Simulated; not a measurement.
# A computed series for AlAs: pressure series

Take AlAs in the wurtzite structure (space group P6_3mc, No. 186; a = 4.003 Å, c = 6.581 Å; a model cell, its experimental status unchecked) as the base.

Cell and atoms are relaxed at each pressure.

All numbers come from an electronic-structure code, PBEsol, PAW, cutoff 420 eV, no spin-orbit coupling.

```
P (GPa)  V (Å³/atom)
-------  -----------
-1.99         23.518
-0.99         23.163
1.80          22.302
4.19          21.678
8.99          20.647
18.00         19.197
30.00         17.810
45.00         16.546
60.00         15.576
```

Fit a third-order Birch–Murnaghan equation of state.

Least squares on P(V) = (3B₀/2)[(V₀/V)^(7/3) − (V₀/V)^(5/3)]·[1 + (3/4)(B₀′ − 4)((V₀/V)^(2/3) − 1)] gives V₀ = 22.83 Å³/atom, B₀ = 74 GPa and B₀′ = 3.9.

Load acts through the strain it causes; cell and atoms are relaxed under it. No phonon test of stability was made. No other phases were tried under pressure. This is not the structure that AlAs has at room temperature and ambient pressure.
